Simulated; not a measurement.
The parent structure is SnSe in the GeS type structure (space group Pnma, No. 62; a = 11.2300 Å, b = 4.1118 Å, c = 4.2359 Å).

Structures relaxed with PBEsol-D3(BJ) (PAW; 420 eV plane waves; without spin-orbit coupling), earlier PAW set.

Base:

Simulated powder pattern, Co Kα, λ = 1.79026 Å (kinematic, ideal powder, no thermal factors, no anomalous dispersion; the 10 strongest lines at most, above 2 %, up to 2θ = 90°):

```tsv
2θ (°)	I/Imax (%)	hkl
35.32	12	(011)
36.56	100	(111)
37.19	49	(400)
45.45	47	(311)
50.00	13	(002)
51.62	21	(020)
60.12	23	(511)
63.93	12	(402)
65.32	19	(420)
86.54	11	(422)
```

Perturbation: cell and atoms relaxed at a pressure of 9 GPa.

How do the reflections move or split?


Simulated powder pattern, Co Kα, λ = 1.79026 Å (kinematic, ideal powder, no thermal factors, no anomalous dispersion; the 10 strongest lines at most, above 2 %, up to 2θ = 90°):

```csv
2θ (°),I/Imax (%),hkl
38.29,100,(111)
38.86,45,(400)
47.60,55,(311)
52.73,20,(002)
53.89,19,(020)
63.07,20,(511)
67.40,18,(402)
68.41,18,(420)
78.76,13,(022)
83.05,10.0,(711)
```

The indices refer to the base's conventional cell; one index is shown for lines that coincide.

The mesh was chosen for an insulator and is coarse for the gapless case. Load acts through the strain it causes; cell and atoms are relaxed under it. Whether these cells are dynamically stable was not tested. Competing high-pressure phases were not computed. The final runs are not spin-polarised. Along this pressure series the structure jumps between pressure 1.8 GPa and pressure 4.2 GPa; cells beyond that are another form of it. The program warned that a D3 coordination switch lies within reach, so dispersion energies are less smooth here.
